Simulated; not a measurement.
# (Zn,Cd)Se: Cd3Zn5Se8

A 32-atom cell of (Zn,Cd)Se started in the zinc blende structure, site fractions Zn 0.625, Cd 0.375, short-range order -0.20 among the nearest mixed sites (0 is random, a negative value favours unlike neighbours), space group Fmm2 at the end, an ordered arrangement that its symmetry holds.

The mixing enthalpy is taken against the end members in the zinc blende type (which need not be the stable form of CdSe), relaxed in the same cell and mesh.

These are PBE (plane waves to 420 eV, PAW) values and carry that method's errors. No spin–orbit coupling; PBE gaps are too small against experiment. Its k-point mesh 3×3×3, Fermi–Dirac width 0.01 eV.

| Quantity | Value |
|---|---|
| volume per atom | 25.72 Å³ |
| Se–Zn bonds | 2.499 Å on average, from 2.485 to 2.522 (40) |
| Cd–Se bonds | 2.659 Å on average, from 2.653 to 2.664 (24) |
| mixing enthalpy per site of the mixed sublattice | 25 meV |
| departure of the mean lattice parameter from Vegard's line | under 0.15 %, inside the noise of the relaxations |
| PBE gap over the mesh and listed points off it | 0.79 eV |
| gap bowing from this cell (PBE) | 0.5 eV |

```yaml
crystal:
  lattice:
    - [-5.89240, 5.89240, 5.93248]
    - [5.89240, -5.89240, 5.93248]
    - [5.88606, 5.88606, -5.93248]
  atoms:
    - { symbol: Zn, position: [0.00747, 0.25286, 0.75000] }
    - { symbol: Cd, position: [0.00152, 0.49810, 0.50003] }
    - { symbol: Zn, position: [0.99745, 0.75187, 0.24930] }
    - { symbol: Zn, position: [0.25286, 0.00747, 0.75000] }
    - { symbol: Cd, position: [0.00244, 0.00244, 0.00398] }
    - { symbol: Zn, position: [0.25125, 0.25125, 0.50352] }
    - { symbol: Zn, position: [0.25257, 0.49815, 0.25070] }
    - { symbol: Zn, position: [0.49671, 0.74250, 0.75000] }
    - { symbol: Cd, position: [0.25149, 0.74807, 0.99997] }
    - { symbol: Cd, position: [0.49810, 0.00152, 0.50003] }
    - { symbol: Zn, position: [0.49815, 0.25257, 0.25070] }
    - { symbol: Zn, position: [0.74250, 0.49671, 0.75000] }
    - { symbol: Zn, position: [0.49773, 0.49773, 0.99648] }
    - { symbol: Cd, position: [0.74846, 0.74846, 0.49602] }
    - { symbol: Zn, position: [0.75187, 0.99745, 0.24930] }
    - { symbol: Cd, position: [0.74807, 0.25149, 0.99997] }
    - { symbol: Se, position: [0.25346, 0.48902, 0.00226] }
    - { symbol: Se, position: [0.26190, 0.76610, 0.75000] }
    - { symbol: Se, position: [0.23676, 0.00121, 0.49774] }
    - { symbol: Se, position: [0.48902, 0.25346, 0.00226] }
    - { symbol: Se, position: [0.26186, 0.26186, 0.26636] }
    - { symbol: Se, position: [0.49561, 0.49561, 0.75000] }
    - { symbol: Se, position: [0.48849, 0.73929, 0.50234] }
    - { symbol: Se, position: [0.73615, 0.98694, 0.99766] }
    - { symbol: Se, position: [0.51396, 0.01396, 0.25000] }
    - { symbol: Se, position: [0.76610, 0.26190, 0.75000] }
    - { symbol: Se, position: [0.73929, 0.48849, 0.50234] }
    - { symbol: Se, position: [0.98694, 0.73615, 0.99766] }
    - { symbol: Se, position: [0.74550, 0.74550, 0.23364] }
    - { symbol: Se, position: [0.01115, 0.01115, 0.75000] }
    - { symbol: Se, position: [0.00121, 0.23676, 0.49774] }
    - { symbol: Se, position: [0.01396, 0.51396, 0.25000] }
```
